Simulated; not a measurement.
**A computed series for Pb: response to strain**

Take Pb in the fcc (Cu type) structure (space group Fm-3m, No. 225; a = 4.934 Å; relaxed with 0.1 eV smearing) as the base. Axes: x, y, z lie along the cube axes.

Strains are applied to the cell and any free atomic positions relax.

Level of theory: PBEsol/PAW, scalar-relativistic without spin-orbit coupling.

Notes on the quantities. pressure: mean of the normal stresses, compression positive; energy relative to the base: free energy F.

```
variant                         pressure  energy relative to the base  volume per atom
------------------------------  --------  ---------------------------  ---------------
base                             0.0 GPa                   0 meV/atom         30.03 Å³
uniaxial strain ε_zz = −2.00 %   1.0 GPa                +2.2 meV/atom         29.43 Å³
uniaxial strain ε_zz = −1.00 %   0.5 GPa                +0.5 meV/atom         29.73 Å³
uniaxial strain ε_zz = −0.50 %   0.2 GPa                +0.1 meV/atom         29.88 Å³
uniaxial strain ε_zz = +0.50 %  -0.2 GPa                +0.1 meV/atom         30.18 Å³
uniaxial strain ε_zz = +1.00 %  -0.5 GPa                +0.5 meV/atom         30.33 Å³
uniaxial strain ε_zz = +1.50 %  -0.7 GPa                +1.2 meV/atom         30.48 Å³
uniaxial strain ε_zz = +2.00 %  -0.9 GPa                +2.1 meV/atom         30.63 Å³
uniaxial strain ε_zz = +2.50 %  -1.1 GPa                +3.2 meV/atom         30.78 Å³
uniaxial strain ε_zz = +3.00 %  -1.3 GPa                +4.5 meV/atom         30.93 Å³
```

No phonon test of stability was made.
